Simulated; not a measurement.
CO2 on wurtzite AlN(10-10)

The slab is wurtzite AlN(10-10), 3x2 cell, 3 double layers, lowest double layer fixed; cell 9.3 x 10.0 Å; about 6 Å thick over the host's atoms, 24 atoms held. The numbers are results of PBE-D3(BJ) (plane waves to 420 eV, PAW), not measurements. Sampling: 1x1x1 k points. The slab states were run without spin polarisation. A thicker slab, a larger cell or a denser mesh can move such energies by a tenth of an eV or more. No barrier was computed. Energies are without zero-point or thermal terms. The ends were relaxed from one prepared geometry each.

1. CO2 binds by two atoms to two surface sites (to an N site 1.8 Å from the first): the prepared start relaxed straight into the product (one prepared geometry was tried, so this suggests but does not prove that no barrier or no minimum exists). The adsorption energy of -2.42 eV is that of this bound product (N-C 1.39 Å, Al-O 2.00 and 2.07 Å), not of a weakly held precursor. The second O atom also binds, to another Al site, so the molecule ends held by three atoms at three sites, not by the two that were planned.
2. CO2 binds by two atoms to two surface sites (to an N site 3.2 Å from the first): the prepared start relaxed straight into the product (one prepared geometry was tried, so this suggests but does not prove that no barrier or no minimum exists). The product is the same bound state as in 1, shifted by one surface unit cell, so its adsorption energy is again -2.42 eV.

Negative energies mean that energy is released. Adsorption energies are against the free molecule and the surface state that the step starts from.

Tried once and not found as planned:
- CO2 binds by two atoms to two surface sites (to an N site 3.6 Å from the first): the geometry prepared as its product fell back to the start, which was already the bound state of 1, with C 3.3 Å from this N site.
